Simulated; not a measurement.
Abridged output:

```
Relaxation: its limit of steps is 50 (relax.max_steps)
Pseudopotential: Mg, paw, valence charge 10
Pseudopotential: B, paw, valence charge 3
Crystal: 3 atoms, lattice volume = 28.004 Å³
Basis set: ecut = 420 eV, 543 PW (Γ), exchange–correlation on 40×48×48 points (8 copies of the dense FFT grid, shifted against one another)
Bands: 12, of which v1, the nominal top of the filled ones, is band 8 counted from 1 (7 counted from 0)
Symmetry: 8 space group operations
k-points: 1197 of 7744
Functional: x = pbe(κ = 0.804, μ = 0.2195149727645171), c = pbe(β = 0.06672455060314922)
SCF iter   1: F=—  HF=-2235.996678 eV  |F-HF|=—  |Δ(HF+E_count)|=         —  Δρ=1.34e-3  dr2=5.26e-4  ethr=1.77e-3  ⟨swp⟩=5.0  Hψ=76650  notcnv=0
SCF iter   2: F=—  HF=-2235.997256 eV  |F-HF|=—  |Δ(HF+E_count)|=   5.77e-4  Δρ=8.24e-4  dr2=2.21e-4  ethr=3.29e-6  ⟨swp⟩=2.1  Hψ=30645  notcnv=0
SCF 1 converged in 8 iterations: F = -2235.997266 eV  dr2 = 2.26e-12
relax step   1: F+E_penalty+E_count = -2235.99726629 eV  Δ(F+E_penalty+E_count) = +0.000e0 eV  max|allowed force component| = 1.542e-1 eV/Å  Δτ_max = 0.0000 Å  (8 SCF iters, accepted)
Crystal: 3 atoms, lattice volume = 28.004 Å³
SCF iter   1: F=—  HF=-2235.997878 eV  |F-HF|=—  |Δ(HF+E_count)|=         —  Δρ=7.21e-4  dr2=1.42e-4  ethr=8.72e-7  ⟨swp⟩=1.0  Hψ=57581  notcnv=0
SCF iter   2: F=—  HF=-2235.997826 eV  |F-HF|=—  |Δ(HF+E_count)|=   5.27e-5  Δρ=2.00e-4  dr2=7.22e-6  ethr=8.72e-7  ⟨swp⟩=2.1  Hψ=17125  notcnv=0
SCF 2 converged in 5 iterations: F = -2235.997850 eV  dr2 = 4.39e-11
relax step   2: F+E_penalty+E_count = -2235.99785010 eV  Δ(F+E_penalty+E_count) = -5.838e-4 eV  max|allowed force component| = 1.254e-1 eV/Å  Δτ_max = 0.0021 Å  (5 SCF iters, accepted)
Crystal: 3 atoms, lattice volume = 28.004 Å³
SCF iter   1: F=—  HF=-2235.999953 eV  |F-HF|=—  |Δ(HF+E_count)|=         —  Δρ=3.15e-3  dr2=2.71e-3  ethr=1.68e-4  ⟨swp⟩=2.2  Hψ=39502  notcnv=0
SCF iter   2: F=—  HF=-2235.998938 eV  |F-HF|=—  |Δ(HF+E_count)|=   1.02e-3  Δρ=8.90e-4  dr2=1.44e-4  ethr=1.69e-5  ⟨swp⟩=1.1  Hψ=24153  notcnv=0
SCF 3 converged in 6 iterations: F = -2235.998928 eV  dr2 = 6.15e-11
relax step   3: F+E_penalty+E_count = -2235.99892755 eV  Δ(F+E_penalty+E_count) = -1.077e-3 eV  max|allowed force component| = 9.721e-3 eV/Å  Δτ_max = 0.0091 Å  (6 SCF iters, accepted)
Crystal: 3 atoms, lattice volume = 28.004 Å³
SCF iter   1: F=—  HF=-2235.998911 eV  |F-HF|=—  |Δ(HF+E_count)|=         —  Δρ=2.15e-4  dr2=1.26e-5  ethr=7.78e-7  ⟨swp⟩=1.5  Hψ=34732  notcnv=0
SCF iter   2: F=—  HF=-2235.998934 eV  |F-HF|=—  |Δ(HF+E_count)|=   2.26e-5  Δρ=6.05e-5  dr2=6.64e-7  ethr=7.87e-8  ⟨swp⟩=1.2  Hψ=24238  notcnv=0
SCF 4 converged in 5 iterations: F = -2235.998934 eV  dr2 = 8.51e-12
relax step   4: F+E_penalty+E_count = -2235.99893356 eV  Δ(F+E_penalty+E_count) = -6.014e-6 eV  max|allowed force component| = 4.984e-5 eV/Å  Δτ_max = 0.0006 Å  (5 SCF iters, accepted)
SCF converged after 5 iterations
Free energy (F): -2235.998934 eV
Internal energy: -2235.976980 eV  (E = F + TS)
E sigma→0 (E₀):  -2235.987957 eV
Entropy (-TS):   -0.021954 eV (-7.318 meV/atom)
Fermi energy:    9.635917 eV
--- Forces (eV/Å), atoms counted from 1 ---
  atom   1  Mg    -0.00000000     0.00000000     0.00000000
  atom   2  B      0.00000000     0.00004984     0.00000000
  atom   3  B     -0.00000000    -0.00004984     0.00000000
--- Stress (GPa, compression-positive) ---
       13.240138      -0.000000       0.000000
       -0.000000       2.365019       0.000000
        0.000000       0.000000       1.221550
  P = ⅓ Tr σ = 5.6089 GPa (56.089 kbar)
--- Relaxed structure (4 steps of the walk, 4 accepted, 0 SCFs on fresh bases) ---
  atoms:
    - { symbol: Mg, position: [-1.410391909933373e-30, -1.4828656863430027e-41, 0.0] }
    - { symbol: B, position: [0.6646810023394057, 0.3293620046788113, 0.5] }
    - { symbol: B, position: [0.33531899766059425, 0.6706379953211886, 0.5] }
```

Q: What was computed, and what are the main results?

A: MgB2, 3 atoms in the cell, with plane-wave PAW DFT at the PBE level (420 eV), scalar-relativistic without spin-orbit coupling. The last SCF converged to F = -2235.998934 eV, or -745.3330 eV per atom, at a pressure of 5.61 GPa. The total energy compares only with runs of the same code, potentials and settings.

The cells carry an imposed strain or load. Whether these cells are dynamically stable was not tested. All final runs are without spin polarisation. The cell was made from MgB2 (space group P6/mmm, No. 191) by this change: uniaxial strain ε_xx = −3.00 %.

Keys are those of the program.
